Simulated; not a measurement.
# A worked fit of the energy against the vacuum, with one run withheld: a (111) slab of Ge (cut from a parent of space group no. 227; 6 atoms in the cell)

```
Ge
1.0
    4.02081     0.00000     0.00000
    2.01041     3.48213     0.00000
    0.00000     0.00000    39.02820
Ge
6
Cartesian
  1.50781   0.87053  14.99998
  1.50781   0.87053  17.46231
  3.51821   2.03124  18.28300
  3.51821   2.03124  20.74521
  5.52862   3.19195  21.56601
  5.52862   3.19195  24.02822
```

Method: PBE, PAW files (plane waves).

Base settings: basis.ecutwfc = 420 eV; kpoints.mp_grid.grid = 7 7 1; hamiltonian.xc = pbe; hamiltonian.pseudopotentials = {kind: paw} (the program's default PAW files); scf.occupations.method = fermi_dirac; scf.occupations.width = 0.01 eV.

The last step of the ladder, which sets the zero, is vacuum between outermost atoms (Å) = 30.0.

The starting cell has typed, rounded lattice constants, without a prior relaxation at this level. The slab is cut from that crystal, and its faces are unrelaxed. The cut runs through the bilayers: each outermost atom keeps one bond and has three dangling ones, unlike the usual (111) face of Ge, whose outermost atoms have one dangling bond each. Its lattice was rescaled by up to half a per cent. Spin polarisation is off, though cut faces can carry moments; the slab shows no gap.

The differences are negative here: closer images bind.

An empirical form: the interaction of two facing surfaces decays exponentially with the gap, by the tails of the wave functions or, on ionic faces, by the in-plane pattern of charges: ln|ΔF| = a + b·d. One k-point is taken across the vacuum.

| vacuum (Å) | size of F less the last step's (meV/atom) | ln of it |
|---|---|---|
| 4.0 | 11.67 | 2.457 |
| 5.0 | 5.10 | 1.629 |
| 6.0 | 2.14 | 0.761 |
| 7.0 | ? | ? |
| 8.0 | 0.29 | -1.238 |

Problem. Fit the line to the 4 rows given and predict the withheld one.

Solution. Means: x̄ = 5.7500, ȳ = 0.90225. Σ(x − x̄)(y − ȳ) = -8.117 and Σ(x − x̄)² = 8.750, so b = -0.9276 and a = ȳ − b·x̄ = 6.2360; the decay length is 1.08 Å. The largest residual of the fitted rows is 0.091. At x = 7.0 the line gives -0.257, that is 0.77 meV/atom. The run gave 0.83 meV/atom, a miss of 0.06 meV/atom (7 %). The table is a window of a longer ladder. The rows were chosen because the form fits them, the withheld one included, so this shows the method and is no test of the form.

Left out of this page: 7 runs of the series outside the window shown, repeating another row's setting, or not comparable.

Keys are those of the program.
